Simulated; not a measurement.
Here is the system:

```yaml
crystal:
  lattice:
    - [4.29820, 0.00000, 0.00000]
    - [0.00000, 4.29820, 0.00000]
    - [0.00000, 0.00000, 4.17984]
  atoms:
    - { symbol: Cs, position: [0.00000, 0.00000, 0.00000] }
    - { symbol: Cl, position: [0.50000, 0.50000, 0.50000] }
```

No spin polarisation.

Level of theory: PBE (PAW; 420 eV plane waves; spin-orbit coupling left out). k-mesh 8×8×8 (Γ-centred); smearing 0.05 eV (Fermi–Dirac).

Task: Estimate the valence-band top at Γ (three highest levels, from the VBM).

Result: 0.00, -0.08, -0.08 eV.

Task: Estimate the pressure (mean of the normal stresses, compression positive).

Result: -0.49 GPa.

Task: What is the computed band gap?

Result: 4.79 eV.

The cells carry an imposed strain or load. No phonon test of stability was made. The cell was made from CsCl in the CsCl type structure (space group Pm-3m, No. 221) by this change: biaxial strain +2.21 %, plane normal [001], relaxed out of plane.
